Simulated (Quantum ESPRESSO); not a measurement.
# A self-consistent single point of LuNi4Sn (R3m, 6 atoms in the cell) with Quantum ESPRESSO

Method: LDA (PZ), PSlibrary ultrasoft (LDA) pseudopotentials (plane waves; Quantum ESPRESSO).

The input file:

```fortran
&control
   calculation = 'scf'
   outdir = './out'
   pseudo_dir = './'
   tprnfor = .true.
   tstress = .true.
/
&system
   ibrav = 0
   celldm(1) = 9.3882676520
   nat = 6
   ntyp = 3
   ecutwfc = 55
   ecutrho = 440
   occupations = 'smearing'
   smearing = 'gaussian'
   degauss = 0.0073499
/
&electrons
   conv_thr = 1.0e-11
   mixing_beta = 0.3
/
ATOMIC_SPECIES
Lu   174.9668  Lu.pz-spdn-rrkjus_psl.1.0.0.UPF
Ni    58.6934  Ni.pz-n-rrkjus_psl.1.0.0.UPF
Sn   118.7100  Sn.pz-dn-rrkjus_psl.1.0.0.UPF
ATOMIC_POSITIONS crystal
Lu    0.0041090000    0.0041090000    0.0041090000
Ni    0.6247900000    0.6247900000    0.6247900000
Ni    0.1256300000    0.6247900000    0.6247900000
Ni    0.6247900000    0.6247900000    0.1256300000
Ni    0.6247900000    0.1256300000    0.6247900000
Sn    0.2500000000    0.2500000000    0.2500000000
K_POINTS automatic
4 4 4  0 0 0
CELL_PARAMETERS alat
   0.0000000000     0.7071067812     0.7071067812
   0.7071067812     0.0000000000     0.7071067812
   0.7071067812     0.7071067812     0.0000000000
```

Output, abridged:

```
     file Lu.pz-spdn-rrkjus_psl.1.0.0.UPF: wavefunction(s)  5P renormalized
     file Ni.pz-n-rrkjus_psl.1.0.0.UPF: wavefunction(s)  3D renormalized
     file Sn.pz-dn-rrkjus_psl.1.0.0.UPF: wavefunction(s)  5S 4D renormalized
     Message from routine setup:
     using ibrav=0 with symmetry is DISCOURAGED, use correct ibrav instead
     G-vector sticks info
     --------------------
     sticks:   dense  smooth     PW     G-vecs:    dense   smooth      PW
     Sum        2677    1345    379                91305    32311    4957

     bravais-lattice index     =            0
     lattice parameter (alat)  =       9.3883  a.u.
     unit-cell volume          =     585.1152 (a.u.)^3
     number of atoms/cell      =            6
     number of atomic types    =            3
     number of electrons       =        65.00
     number of Kohn-Sham states=           40
     kinetic-energy cutoff     =      55.0000  Ry
     charge density cutoff     =     440.0000  Ry
     scf convergence threshold =      1.0E-11
     mixing beta               =       0.3000
     number of iterations used =            8  plain     mixing
     Exchange-correlation= LDA
                           (   1   1   0   0   0   0   0)

     crystal axes: (cart. coord. in units of alat)
               a(1) = (   0.000000   0.707107   0.707107 )
               a(2) = (   0.707107   0.000000   0.707107 )
               a(3) = (   0.707107   0.707107   0.000000 )

     reciprocal axes: (cart. coord. in units 2 pi/alat)
               b(1) = ( -0.707107  0.707107  0.707107 )
               b(2) = (  0.707107 -0.707107  0.707107 )
               b(3) = (  0.707107  0.707107 -0.707107 )

     ./Lu.pz-spdn-rrkjus_psl.1.0.0.UPF
     Pseudo is Ultrasoft + core correction, Zval = 11.0
     Using radial grid of 1271 points,  6 beta functions with:
     Q(r) pseudized with 0 coefficients

     ./Ni.pz-n-rrkjus_psl.1.0.0.UPF
     Pseudo is Ultrasoft + core correction, Zval = 10.0
     Using radial grid of 1195 points,  6 beta functions with:
     Q(r) pseudized with 0 coefficients

     ./Sn.pz-dn-rrkjus_psl.1.0.0.UPF
     Pseudo is Ultrasoft + core correction, Zval = 14.0
     Using radial grid of 1243 points,  6 beta functions with:
     Q(r) pseudized with 0 coefficients

     atomic species   valence    mass     pseudopotential
     Lu               11.00   174.96680     Lu( 1.00)
     Ni               10.00    58.69340     Ni( 1.00)
     Sn               14.00   118.71000     Sn( 1.00)

      6 Sym. Ops. (no inversion) found

   Cartesian axes

     site n.     atom                  positions (alat units)
         1        Lu     tau(   1) = (   0.0058110   0.0058110   0.0058110  )
         2        Ni     tau(   2) = (   0.8835865   0.8835865   0.8835865  )
         3        Ni     tau(   3) = (   0.8835865   0.5306271   0.5306271  )
         4        Ni     tau(   4) = (   0.5306271   0.5306271   0.8835865  )
         5        Ni     tau(   5) = (   0.5306271   0.8835865   0.5306271  )
         6        Sn     tau(   6) = (   0.3535534   0.3535534   0.3535534  )

     number of k points=    13  Gaussian smearing, width (Ry)=  0.0073
                       cart. coord. in units 2pi/alat
        k(    1) = (   0.0000000   0.0000000   0.0000000), wk =   0.0312500
        k(    2) = (   0.1767767   0.1767767  -0.1767767), wk =   0.1875000
        k(    3) = (  -0.3535534  -0.3535534   0.3535534), wk =   0.0937500
   [... 10 lines left out ...]

     Dense  grid:    91305 G-vectors     FFT dimensions: (  64,  64,  64)

     Smooth grid:    32311 G-vectors     FFT dimensions: (  45,  45,  45)

     Initial potential from superposition of free atoms

     starting charge      64.9841, renormalised to      65.0000

     Self-consistent Calculation

     iteration #  1     ecut=    55.00 Ry     beta= 0.30
     Davidson diagonalization with overlap
     ethr =  1.00E-02,  avg # of iterations =  2.0

     total energy              =    -687.68891600 Ry
     estimated scf accuracy    <       1.62453089 Ry

     iteration #  2     ecut=    55.00 Ry     beta= 0.30
     Davidson diagonalization with overlap
     ethr =  2.50E-03,  avg # of iterations =  2.0

     total energy              =    -687.92845665 Ry
     estimated scf accuracy    <       3.54268686 Ry

     iteration #  3     ecut=    55.00 Ry     beta= 0.30
     Davidson diagonalization with overlap
     ethr =  2.50E-03,  avg # of iterations =  2.0

     total energy              =    -688.25397058 Ry
     estimated scf accuracy    <       0.02825506 Ry

   [... 12 blocks of this kind left out ...]

     iteration # 16     ecut=    55.00 Ry     beta= 0.30
     Davidson diagonalization with overlap
     ethr =  1.00E-13,  avg # of iterations =  4.3

     total energy              =    -688.26696335 Ry
     estimated scf accuracy    <          1.7E-11 Ry

     iteration # 17     ecut=    55.00 Ry     beta= 0.30
     Davidson diagonalization with overlap
     ethr =  1.00E-13,  avg # of iterations =  1.1

     End of self-consistent calculation

          k = 0.0000 0.0000 0.0000 (  4015 PWs)   bands (ev):

   -41.8547 -12.6642 -12.6452 -12.6452  -7.7370  -7.7341  -7.7341  -7.7273
    -7.7273   3.4276   9.0192   9.8247   9.8247   9.8292  10.2331  10.2331
    10.2464  11.0173  11.0173  12.4360  12.4666  12.4666  12.5951  12.6043
    12.6043  12.6407  12.6407  12.7960  12.8557  12.8557  12.8681  13.6084
    13.6122  13.6122  14.2970  14.2970  15.0717  17.1782  17.1782  17.2905

          k = 0.1768 0.1768-0.1768 (  4014 PWs)   bands (ev):

   -41.8546 -12.6648 -12.6498 -12.6453  -7.7417  -7.7381  -7.7356  -7.7268
    -7.7267   3.9885   8.1872   9.7309   9.8834   9.8911  10.3495  10.4960
    10.5064  11.1295  11.1326  11.7344  11.8540  11.8638  12.1884  12.2519
    12.2519  12.5807  12.6491  12.6541  12.8570  12.8708  13.4440  13.4477
    13.5011  13.6117  15.1315  15.1807  15.3932  16.8369  16.9706  17.0130

   [... 11 blocks of this kind left out ...]

     the Fermi energy is    13.5376 ev

!    total energy              =    -688.26696335 Ry
     estimated scf accuracy    <          2.2E-12 Ry
     smearing contrib. (-TS)   =      -0.00236507 Ry
     internal energy E=F+TS    =    -688.26459828 Ry

     The total energy is F=E-TS. E is the sum of the following terms:
     one-electron contribution =    -106.61712923 Ry
     hartree contribution      =     130.20851112 Ry
     xc contribution           =    -267.44278930 Ry
     ewald contribution        =    -444.41319087 Ry

     convergence has been achieved in  17 iterations

     Forces acting on atoms (cartesian axes, Ry/au):

     atom    1 type  1   force =    -0.00617024   -0.00617024   -0.00617024
     atom    2 type  2   force =     0.00096933    0.00096933    0.00096933
     atom    3 type  2   force =     0.00185103   -0.00042471   -0.00042471
     atom    4 type  2   force =    -0.00042471   -0.00042471    0.00185103
     atom    5 type  2   force =    -0.00042471    0.00185103   -0.00042471
     atom    6 type  3   force =     0.00419930    0.00419930    0.00419930

     Total force =     0.013465     Total SCF correction =     0.000003

          total   stress  (Ry/bohr**3)                   (kbar)     P=     -138.92
  -0.00094437   0.00001241   0.00001241         -138.92        1.83        1.83
   0.00001241  -0.00094437   0.00001241            1.83     -138.92        1.83
   0.00001241   0.00001241  -0.00094437            1.83        1.83     -138.92

   JOB DONE.
```

The run converged in 17 iterations.

The starting cell comes from a database of computed structures (which also holds hypothetical and non-ambient phases and stackings), without a prior relaxation at this level. Its lattice was rescaled by up to half a per cent. One atom was moved a little off its site on purpose. Spin polarisation is off. With a pressure of about -14 GPa the cell is away from its equilibrium volume at this level.

Cost on one core of a shared machine: roughly 90 s.
